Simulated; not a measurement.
Abridged output:

```
Relaxation: its limit of steps is 50 (relax.max_steps)
Pseudopotential: Rb, paw, valence charge 9
Pseudopotential: P, paw, valence charge 5
Pseudopotential: Pd, paw, valence charge 18
Crystal: 10 atoms, lattice volume = 245.601 Å³
Basis set: ecut = 420 eV, 4807 PW (Γ), exchange–correlation on 108×108×80 points (8 copies of the dense FFT grid, shifted against one another)
Bands: 56, of which v1, the nominal top of the filled ones, is band 46 counted from 1 (45 counted from 0)
Symmetry: 8 space group operations
k-points: 52 of 216
Functional: x = pbesol(κ = 0.804, μ = 0.12345679012345678), c = pbesol(β = 0.046)
SCF iter   1: F=—  HF=-29696.219704 eV  |F-HF|=—  |Δ(HF+E_count)|=         —  Δρ=3.28e-1  dr2=7.01e2  ethr=3.10e-3  ⟨swp⟩=12.9  Hψ=16037  notcnv=0
SCF iter   2: F=—  HF=-29648.698893 eV  |F-HF|=—  |Δ(HF+E_count)|=    4.75e1  Δρ=5.36e-2  dr2=1.94e1  ethr=3.10e-3  ⟨swp⟩=6.8  Hψ=11451  notcnv=0  defer=9
SCF 1 converged in 15 iterations: F = -29645.993417 eV  dr2 = 3.40e-10
relax step   1: F+E_penalty+E_count = -29645.99341708 eV  Δ(F+E_penalty+E_count) = +0.000e0 eV  max|allowed force component| = 1.953e0 eV/Å  Δτ_max = 0.0000 Å  (15 SCF iters, accepted)
Crystal: 10 atoms, lattice volume = 245.601 Å³
SCF iter   1: F=—  HF=-29646.376401 eV  |F-HF|=—  |Δ(HF+E_count)|=         —  Δρ=4.06e-3  dr2=9.45e-2  ethr=1.01e-4  ⟨swp⟩=2.2  Hψ=12071  notcnv=0  defer=142
SCF iter   2: F=—  HF=-29646.353040 eV  |F-HF|=—  |Δ(HF+E_count)|=   2.34e-2  Δρ=1.89e-3  dr2=2.09e-2  ethr=1.01e-4  ⟨swp⟩=2.4  Hψ=3962  notcnv=0  defer=142
SCF 2 converged in 9 iterations: F = -29646.347052 eV  dr2 = 3.27e-10
relax step   2: F+E_penalty+E_count = -29646.34705173 eV  Δ(F+E_penalty+E_count) = -3.536e-1 eV  max|allowed force component| = 4.411e-1 eV/Å  Δτ_max = 0.0746 Å  (9 SCF iters, accepted)
Crystal: 10 atoms, lattice volume = 245.601 Å³
SCF iter   1: F=—  HF=-29646.382624 eV  |F-HF|=—  |Δ(HF+E_count)|=         —  Δρ=1.81e-3  dr2=1.65e-2  ethr=2.64e-4  ⟨swp⟩=5.9  Hψ=7531  notcnv=0  defer=146
SCF iter   2: F=—  HF=-29646.378559 eV  |F-HF|=—  |Δ(HF+E_count)|=   4.07e-3  Δρ=8.70e-4  dr2=4.32e-3  ethr=1.79e-5  ⟨swp⟩=2.1  Hψ=4188  notcnv=0  defer=145
SCF 3 converged in 8 iterations: F = -29646.376978 eV  dr2 = 1.45e-10
relax step   3: F+E_penalty+E_count = -29646.37697792 eV  Δ(F+E_penalty+E_count) = -2.993e-2 eV  max|allowed force component| = 4.393e-2 eV/Å  Δτ_max = 0.0436 Å  (8 SCF iters, accepted)
[...]
  atom   3  Rb     0.00000000    -0.00122273     0.00000000
  atom   4  Rb    -0.00000000     0.00122273    -0.00000000
  atom   5  P     -0.00228119    -0.00277155     0.00000000
  atom   6  P      0.00228119     0.00277155    -0.00000000
  atom   7  P     -0.00228119     0.00277155     0.00000000
  atom   8  P      0.00228119    -0.00277155    -0.00000000
  atom   9  Pd    -0.00000000     0.00000000     0.00000000
  atom  10  Pd    -0.00000000    -0.00000000     0.00000000
--- Stress (GPa, compression-positive) ---
        3.816301       0.000000       0.000000
        0.000000       4.479963      -0.000000
        0.000000      -0.000000       5.038748
  P = ⅓ Tr σ = 4.4450 GPa (44.450 kbar)
--- Relaxed structure (4 steps of the walk, 4 accepted, 0 SCFs on fresh bases) ---
  atoms:
    - { symbol: Rb, position: [0.7889898287878949, 0.21101017121210508, 0.25000000000000006] }
    - { symbol: Rb, position: [0.21101017121210508, 0.7889898287878949, 0.75] }
    - { symbol: Rb, position: [0.41164604230556284, 0.5883539576944372, 0.25000000000000006] }
    - { symbol: Rb, position: [0.5883539576944372, 0.41164604230556284, 0.75] }
    - { symbol: P, position: [0.9376890081595814, 0.713420421976074, 0.25000000000000006] }
    - { symbol: P, position: [0.062310991840418564, 0.286579578023926, 0.75] }
    - { symbol: P, position: [0.713420421976074, 0.9376890081595814, 0.75] }
    - { symbol: P, position: [0.286579578023926, 0.062310991840418564, 0.25000000000000006] }
    - { symbol: Pd, position: [3.3999028868157807e-19, -6.114353038249135e-20, 1.5611602598646486e-34] }
    - { symbol: Pd, position: [3.3999028868157836e-19, -6.114353038249111e-20, 0.5000000000000001] }
```

### Question
What was computed, and what are the main results?

### Answer
Rb2PdP2, 10 atoms in the cell, with PBEsol, without spin-orbit coupling, earlier PAW set. The last SCF converged to F = -29646.377416 eV, or -2964.6377 eV per atom, at a pressure of 4.45 GPa. The total energy compares only with runs of the same code, potentials and settings.

The cells carry an imposed strain or load. Whether these cells are dynamically stable was not tested. The cell was made from Rb$_{2}$PdP$_{2}$ (space group Cmcm, No. 63; a cell from a computed database, its experimental status unchecked) by this change: isotropic strain −4.27 %.

Keys are those of the program.
